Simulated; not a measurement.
Consider Si in the diamond structure (space group Fd-3m, No. 227).

```
Si
1.0
    0.00000     2.71688     2.71688
    2.71688     0.00000     2.71688
    2.71688     2.71688     0.00000
Si
2
Direct
  0.00000   0.00000   0.00000
  0.25000   0.25000   0.25000
```

Cartesian axes are those of the cell as printed.

All numbers come from PBEsol (PAW, no spin-orbit coupling).

Strains are applied to the cell and any free atomic positions relax; under biaxial strain the out-of-plane vector relaxes too.

One change was made to it. Results:

The volume per atom shrinks by 0.366 Å³ to 19.69 Å³; the energy grows by 4.9 meV/atom.

Task: Name the change that was made.
(A) biaxial strain −3.00 %, plane normal [001], relaxed out of plane
(B) biaxial strain −1.50 %, plane normal [001], relaxed out of plane
(C) biaxial strain +2.50 %, plane normal [001], relaxed out of plane

Result: B, biaxial strain −1.50 %, plane normal [001], relaxed out of plane. For comparison, the energy relative to the base in the other runs: biaxial strain −3.00 %, plane normal [001], relaxed out of plane gives +20 meV/atom; biaxial strain +2.50 %, plane normal [001], relaxed out of plane gives +13 meV/atom.

No phonon test of stability was made.
